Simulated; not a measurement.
# A computed series for MoS2: response to strain

Base system: MoS2 (space group P6_3/mmc, No. 194; a = 3.109 Å, c = 11.709 Å; layered, stacked along the Cartesian z axis).

Strains are applied to the cell and any free atomic positions relax.

Calculations: PBEsol-D3(BJ) (plane waves to 420 eV, PAW, no SOC).

Candidates:
(a) isotropic strain −3.00 %
(b) isotropic strain −2.40 %
(c) isotropic strain −0.60 %

Notes on the quantities. energy relative to the base: free energy F.

**Question.** Order them by energy relative to the base, lowest first.

**Answer.** (c) isotropic strain −0.60 % (+1.5 meV/atom), (b) isotropic strain −2.40 % (+25 meV/atom), (a) isotropic strain −3.00 % (+41 meV/atom)

Stability against distortions was not tested.

The program is a quantum-chemistry and plane-wave code.
